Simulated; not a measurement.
Mg2Ge (Fm-3m): ε∞ = 16.94, static ε₀ = 24.91, effective LO energy 31.3 meV, hole mass 0.447 mₑ (band masses from the program with r2SCAN with spin-orbit coupling, rigid bands, cell and atoms relaxed with r2SCAN; dielectric constants and zone-centre modes from PBE on its own relaxed cell).

Task: Work out the Fröhlich coupling α = (1/ε∞ − 1/ε₀) √(m Ry/ħω_LO) and what it means for transport at 300 K.

Result: 1/ε∞ − 1/ε₀ = 0.0189 and √(m × 13.606 eV/ħω) = 13.9, so α = 0.263; in weak coupling the polaron mass is about m(1 + α/6). By the iterated Boltzmann equation for weak coupling, the polar-phonon-limited mobility is 370 cm²/(V·s) at 300 K (760 at 200 K, 260 at 400 K).

Model: isotropic Fröhlich coupling of one parabolic band to one effective longitudinal optical (LO) phonon, from the dielectric constants and phonon modes at the zone centre, chosen so that α equals the sum over the polar modes. Acoustic, nonpolar, intervalley and impurity scattering are left out, and they lower the mobility further; with several valleys or bands the averaged mass is a rough stand-in. Semilocal functionals tend to overestimate ε∞, which makes α low and the mobility high.
